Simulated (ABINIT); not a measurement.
## ABINIT run on NiPt3 (Pm-3m, 4 atoms in the cell): self-consistent single point

Method of the run: PBEsol, norm-conserving pseudopotentials (PseudoDojo nc-sr-04 PBEsol standard) (plane waves; ABINIT).

The input file:

```
# NiPt3, PseudoDojo nc-sr-04 PBEsol standard
pp_dirpath "./"
pseudos "Ni.upf, Pt.upf"
acell 3.8384630000 3.8384630000 3.8384630000 Angstrom
rprim
         1.0000000000    0.0000000000    0.0000000000
         0.0000000000    1.0000000000    0.0000000000
         0.0000000000    0.0000000000    1.0000000000
natom 4
ntypat 2
znucl 28 78
typat 1 2 2 2
xcart
         0.0000000000    0.0000000000    0.0000000000
         0.0000000000    3.6268219048    3.6268219048
         3.6268219048    0.0000000000    3.6268219048
         3.6268219048    3.6268219048    0.0000000000
ecut 49 Ha
nsppol 2
spinat
      0 0 2
      0 0 0
      0 0 0
      0 0 0
occopt 7
tsmear 0.00367493
nband 47
kptopt 1
ngkpt 9 9 9
nshiftk 1
shiftk 0 0 0
nstep 100
tolvrs 1.0e-12
prtwf 0
prtden 0
enunit 2
```

Log, with long lists cut:

```
 Symmetries : space group Pm -3 m (#221); Bravais cP (primitive cubic)

 -outvars: echo values of preprocessed input variables --------
            acell      7.2536438412E+00  7.2536438412E+00  7.2536438412E+00 Bohr
             ecut      4.90000000E+01 Hartree
           enunit           2
              ixc     -116133
         kptrlatt        9    0    0      0    9    0      0    0    9
          kptrlen      6.52827946E+01
            natom           4
            nband          47
            ngfft          48      48      48
             nkpt          35
           nspden           2
           nsppol           2
            nstep         100
             nsym          48
           ntypat           2
           occopt           7
          spgroup         221
           spinat      0.0000000000E+00  0.0000000000E+00  2.0000000000E+00
                       0.0000000000E+00  0.0000000000E+00  0.0000000000E+00
                       0.0000000000E+00  0.0000000000E+00  0.0000000000E+00
                       0.0000000000E+00  0.0000000000E+00  0.0000000000E+00
           tolvrs      1.00000000E-12
           tsmear      3.67493000E-03 Hartree
            typat      1  2  2  2
             xred      0.0000000000E+00  0.0000000000E+00  0.0000000000E+00
                       0.0000000000E+00  5.0000000000E-01  5.0000000000E-01
                       5.0000000000E-01  0.0000000000E+00  5.0000000000E-01
                       5.0000000000E-01  5.0000000000E-01  0.0000000000E+00
            znucl       28.00000   78.00000

== DATASET  1 ==================================================================

 Real(R)+Recip(G) space primitive vectors, cartesian coordinates (Bohr,Bohr^-1):
 R(1)=  7.2536438  0.0000000  0.0000000  G(1)=  0.1378617  0.0000000  0.0000000
 R(2)=  0.0000000  7.2536438  0.0000000  G(2)=  0.0000000  0.1378617  0.0000000
 R(3)=  0.0000000  0.0000000  7.2536438  G(3)=  0.0000000  0.0000000  0.1378617
 Unit cell volume ucvol=  3.8165300E+02 bohr^3
 Angles (23,13,12)=  9.00000000E+01  9.00000000E+01  9.00000000E+01 degrees

 getcut: wavevector=  0.0000  0.0000  0.0000  ngfft=  48  48  48
         ecut(hartree)=     49.000   => boxcut(ratio)=   2.10001

12 -116133 2 -1 1356                          pspcod,pspxc,lmax,lloc,mmax
     nproj     2     2     2     0

12 -116133 3 -1 1358                          pspcod,pspxc,lmax,lloc,mmax
     nproj     2     2     2     2

   7.14185099E+03                                ecore*ucvol(ha*bohr**3)

_setup2: Arith. and geom. avg. npw (full set) are    6252.353    6252.338
--- !BeginCycle
solver: {iscf: 7, nstep: 100, nline: 4, wfoptalg: 0, }
tolerances: {tolvrs: 1.00E-12, }
...

     iter   Etot(hartree)     deltaE(h) residm    vres2    magn
 ETOT  1  -558.42011340930    -5.58E+02 4.10E-01 4.57E+03 0.550
 ETOT  2  -554.24132857791     4.18E+00 3.33E-02 6.83E+04 2.922
 ETOT  3  -558.29074604226    -4.05E+00 3.93E-02 1.20E+04 0.056
 ETOT  4  -558.91200383297    -6.21E-01 8.77E-03 5.61E+03 0.215
 ETOT  5  -559.10922077984    -1.97E-01 4.49E-03 2.93E+03 0.353
 ETOT  6  -559.32650073316    -2.17E-01 1.50E-03 6.12E+01 1.172
   [... 9 lines left out ...]
 ETOT 16  -559.33079795128    -3.05E-10 3.74E-05 6.65E-08 1.305
 ETOT 17  -559.33079795128    -4.09E-12 1.38E-04 6.91E-09 1.305
 ETOT 18  -559.33079795124     4.22E-11 3.21E-05 1.42E-10 1.305
 ETOT 19  -559.33079795126    -2.02E-11 8.04E-05 3.49E-12 1.305
 ETOT 20  -559.33079795127    -1.38E-11 2.72E-05 3.55E-13 1.305
 At SCF step   20       vres2   =  3.55E-13 < tolvrs=  1.00E-12 =>converged.

 Cartesian components of stress tensor (hartree/bohr^3)
  sigma(1 1)=  1.06379192E-04  sigma(3 2)=  0.00000000E+00
  sigma(2 2)=  1.06379192E-04  sigma(3 1)=  0.00000000E+00
  sigma(3 3)=  1.06379192E-04  sigma(2 1)=  0.00000000E+00

 Integrated electronic and magnetization densities in atomic spheres:
 Radius=ratsph(iatom), smearing ratsm=  0.0000. Diff(up-dn)=approximate z local magnetic moment.
 Atom    Radius    up_density   dn_density  Total(up+dn)  Diff(up-dn)
    1   2.00000     8.518562     7.760076     16.278638     0.758485
    2   2.00000     7.337782     7.155545     14.493327     0.182238
    3   2.00000     7.337782     7.155545     14.493327     0.182238
    4   2.00000     7.337782     7.155545     14.493327     0.182238
  Sum:             30.531908    29.226710     59.758618     1.305198
 Total magnetization (from the atomic spheres):             1.305198
 Total magnetization (exact up - dn):                       1.304710

 ----iterations are completed or convergence reached----

 reduced coordinates (array xred) for    4 atoms
       0.000000000000      0.000000000000      0.000000000000
       0.000000000000      0.500000000000      0.500000000000
       0.500000000000      0.000000000000      0.500000000000
       0.500000000000      0.500000000000      0.000000000000
 cartesian forces (eV/Angstrom) at end:
    1     -0.00000000000000    -0.00000000000000    -0.00000000000000
    2     -0.00000000000000    -0.00000000000000    -0.00000000000000
    3     -0.00000000000000    -0.00000000000000    -0.00000000000000
    4     -0.00000000000000    -0.00000000000000    -0.00000000000000
 frms,max,avg= 0.0000000E+00 0.0000000E+00   0.000E+00  0.000E+00  0.000E+00 e/A
 length scales=  7.253643841215  7.253643841215  7.253643841215 bohr
              =  3.838463000000  3.838463000000  3.838463000000 angstroms
 Fermi (or HOMO) energy (hartree) =   0.55785   Average Vxc (hartree)=  -0.53553
 Magnetization (Bohr magneton)=  1.30471027E+00
 Total spin up =  3.66523551E+01   Total spin down =  3.53476449E+01
   [... lines left out ...]
 Fermi (or HOMO) energy (eV) =  15.17983   Average Vxc (eV)= -14.57251
   [... lines left out ...]
 -37.80596  -37.80596  -37.51720  -37.51720  -37.51720  -37.40274  -37.40274  -37.40274
   5.07749    7.83786    8.95028    8.95028    8.95028    8.96216    8.96216   12.25756
  12.25756   12.25756   14.03843   14.03843   15.21657   15.21657   15.47979   15.47979
  15.47979   15.56306   16.03563   16.03563   16.03563   16.98957   16.98957   16.98957
  24.16359   24.16359   24.96602   26.22789   26.22789   26.22789   28.00408
 prteigrs : prtvol=0 or 1, do not print more k-points.

--- !EnergyTerms
comment             : Components of total free energy in Hartree
kinetic             :  1.90816071139007E+02
hartree             :  1.06530217570572E+02
xc                  : -9.21676494539597E+01
Ewald energy        : -4.09585952806894E+02
psp_core            :  1.87129433105201E+01
local_psp           : -3.70737091776085E+02
non_local_psp       : -2.89809633500306E+00
internal            : -5.59329558351842E+02
'-kT*entropy'       : -1.23959942923343E-03
total_energy        : -5.59330797951271E+02
total_energy_eV     : -1.52201650477721E+04
band_energy         : -4.29575779069181E+01
...

-Cartesian components of stress tensor (GPa)         [Pressure= -3.1298E+00 GPa]
- sigma(1 1)=  3.12978336E+00  sigma(3 2)=  0.00000000E+00
- sigma(2 2)=  3.12978336E+00  sigma(3 1)=  0.00000000E+00
- sigma(3 3)=  3.12978336E+00  sigma(2 1)=  0.00000000E+00

 Calculation completed.
```

The run converged in 20 iterations.

The starting cell comes from a database of computed structures (which also holds hypothetical and non-ambient phases and stackings), without a prior relaxation at this level. Its lattice was rescaled by a random factor within 2.5 % of one. With one Ni atom in the cell, the Ni moments can only be parallel to each other; the Pt atoms carry smaller moments, here parallel to those of Ni. With a pressure of about -3 GPa the cell is away from its equilibrium volume at this level.

Cost on one core of a shared machine: roughly 30 min.
